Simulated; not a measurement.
# Fermi-surface data of Zn (P6_3/mmc)

Data:

```
CELL_PARAMETERS angstrom
      2.62024     0.00000     0.00000
     -1.31012     2.26919     0.00000
      0.00000     0.00000     5.20649
ATOMIC_POSITIONS crystal
  Zn 0.33333 0.66667 0.25000
  Zn 0.66667 0.33333 0.75000
```

These are PBE, rigid bands (plane waves, PAW, scalar-relativistic) values and carry that method's errors. The cell comes from a PBE relaxation that isn't fully converged: in this run it is still compressed in the plane (0.8 GPa) and stretched along c (1.5 GPa). Its c/a is thus too large, also against real zinc, and the values below hold for this stretched cell.

```json
{
  "density of states at the Fermi level": "0.423 states/(eV·cell), both spins",
  "bare Sommerfeld coefficient": "0.50 mJ/(mol of atoms·K²)",
  "drude_plasma_energy": "8.7 (x), 8.7 (y), 9.5 (z) eV",
  "root-mean-square Fermi velocity": "1.5e6 m/s",
  "resistivity times τ": "6.5 (x), 6.5 (y), 5.4 (z) ×10⁻²² Ω·m·s"
}
```

A metal at this level (no band gap); rigid bands, thermally averaged at 300 K, both spins. Spin-orbit coupling is left out. τ is one relaxation time for all states.
